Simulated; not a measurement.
## Rh: response to strain

The parent structure is Rh in the fcc (Cu type) structure (space group Fm-3m, No. 225; relaxed with 0.1 eV smearing).

```
Rh
1.0
    0.00000     1.91608     1.91608
    1.91608     0.00000     1.91608
    1.91608     1.91608     0.00000
Rh
1
Direct
  0.00000   0.00000   0.00000
```

Cartesian axes are those of the cell as printed.

Strains are applied to the cell and any free atomic positions relax; under biaxial strain the out-of-plane vector relaxes too.

Method: PBE (plane waves to 420 eV, PAW, no SOC), earlier PAW set.

Candidates:
(a) biaxial strain −1.13 %, plane normal [001], relaxed out of plane
(b) biaxial strain +4.57 %, plane normal [111], relaxed out of plane
(c) uniaxial strain ε_xx = −1.92 %
(d) strain tensor (xx, yy, zz, yz, xz, xy) = (+0.76, −0.76, −0.28, −0.69, +0.25, +0.60) %

Notes on the quantities. energy relative to the base: free energy F.

Question: Order them by energy relative to the base, lowest first.

Answer: (d) strain tensor (xx, yy, zz, yz, xz, xy) = (+0.76, −0.76, −0.28, −0.69, +0.25, +0.60) % (+4.2 meV/atom), (a) biaxial strain −1.13 %, plane normal [001], relaxed out of plane (+5.0 meV/atom), (c) uniaxial strain ε_xx = −1.92 % (+6.8 meV/atom), (b) biaxial strain +4.57 %, plane normal [111], relaxed out of plane (+85 meV/atom)

Whether these cells are dynamically stable was not tested. The final runs are not spin-polarised. Rh lies near a magnetic instability that expansion can trigger; it was not tested.

The program is an electronic-structure code.
